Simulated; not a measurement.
## Several settings converged on a (001) slab of CsZn4P3 (cut from a parent of space group no. 123; 8 atoms in the cell)

```xyz
8
Lattice="4.0746 0.0000 0.0000 0.0000 4.0746 0.0000 0.0000 0.0000 22.8955" Properties=species:S:1:pos:R:3 pbc="T T T"
Cs     0.0000     0.0000    10.6532
Zn     2.0373     0.0000    14.3065
Zn     2.0373     0.0000     7.0000
Zn     0.0000     2.0373    14.3065
Zn     0.0000     2.0373     7.0000
P      2.0373     2.0373    13.0301
P      2.0373     2.0373     8.2764
P      0.0000     0.0000    15.8955
```

Base method: PBEsol, default PAW files made with PBE (plane waves).

Base settings: basis.ecutwfc = 420 eV; kpoints.mp_grid.grid = 6 6 1; hamiltonian.xc = pbesol; hamiltonian.pseudopotentials = {kind: paw} (the program's default PAW files); scf.occupations.method = fermi_dirac; scf.occupations.width = 0.136 eV.

The count of work is k-points × plane waves × bands × iterations; it is no time. Core times come from one kind of shared machine, to one figure; runs under 30 s give none.

**The vacuum**

The mesh stays at the base's, so the ladder's end is converged at best in this setting alone.

Only quantities that move along the ladder and can be compared are tabulated.

```csv
vacuum between outermost atoms (Å),free energy less the last step's (meV/atom),largest difference of a force vector from the last step's (eV/Å),count of work / last
3.0,-125.43,1.219,0.24
4.0,-32.97,0.414,0.29
5.0,-8.14,0.110,0.34
6.0,-3.88,0.059,0.41
7.0,-2.88,0.039,0.44
8.0,-2.30,0.029,0.46
10.0,-1.56,0.019,0.47
12.0,-1.10,0.013,0.52
14.0,-0.81,0.010,0.57
17.0,-0.52,0.006,0.66
20.0,-0.33,0.004,0.66
25.0,-0.13,0.001,0.87
30.0,0.00,0.000,1.0
```

Smallest vacuum between outermost atoms (Å) that holds the forces within 0.005 eV/Å of the last step, with all finer ones: 20.0; the step before is off by 0.006 eV/Å.

Smallest vacuum between outermost atoms (Å) that holds the free energy within 5 meV/atom of the last step, with all finer ones: 6.0, at 0.41 of the last step's count of work; the step before is off by 8.1 meV/atom.

**The k-point mesh**

Only quantities that move along the ladder and can be compared are tabulated.

```tsv
kpoints.mp_grid.grid	free energy less the last step's (meV/atom)	largest difference of a force vector from the last step's (eV/Å)	count of work / last	core time / last (rough)
2 2 1	168.45	0.374	0.045	–
3 3 1	41.13	0.330	0.045	–
4 4 1	-0.70	0.073	0.091	–
5 5 1	-0.30	0.064	0.091	–
6 6 1	2.17	0.077	0.15	–
7 7 1	1.41	0.047	0.15	0.2
8 8 1	0.91	0.019	0.23	–
10 10 1	0.01	0.001	0.32	0.5
11 11 1	-0.04	0.001	0.32	0.3
13 13 1	0.01	0.001	0.42	0.6
15 15 1	0.01	0.001	0.55	0.5
18 18 1	-0.01	0.000	0.83	0.9
21 21 1	0.00	0.000	1.0	1
```

Coarsest kpoints.mp_grid.grid that holds the forces within 0.005 eV/Å of the last step, with all finer ones: 10 10 1, at 0.32 of the last step's count of work; the step before is off by 0.019 eV/Å.

Coarsest kpoints.mp_grid.grid that holds the free energy within 2 meV/atom of the last step, with all finer ones: 7 7 1, at 0.15 of the last step's count of work and about 0.2 of the last step's time; the step before is off by 2.2 meV/atom.

**The depth of the slab**

Surface energy = (E_slab − N e_bulk)/2A, with e_bulk from the bulk crystal on its finest mesh (180 k-points); errors per atom of slab and bulk, whose meshes differ, grow with N.

The mesh stays at the base's, so the ladder's end is converged at best in this setting alone.

Only quantities that move along the ladder and can be compared are tabulated.

```csv
atoms,unrelaxed surface energy (J/m²),count of work / last
8,1.605,0.12
16,1.629,0.44
24,1.637,1.0
```

Smallest size that holds the unrelaxed surface energy within 0.02 J/m² of the last step, with all finer ones: 16, at 0.44 of the last step's count of work; the step before is off by 0.032 J/m².

On the base run: the starting cell comes from a database of computed structures (which also holds hypothetical and non-ambient phases and stackings), without a prior relaxation at this level. The slab is cut from that crystal, and its faces are unrelaxed. Its lattice was rescaled by up to half a per cent. Spin polarisation is off, though cut faces can carry moments; the slab shows no gap. The two faces of this cut differ, and no dipole correction was used. In the base run, forces exceed 1 eV/Å.

Left out of this page: 1 run of the series outside the window shown, repeating another row's setting, or not comparable.

Keys are those of the program.
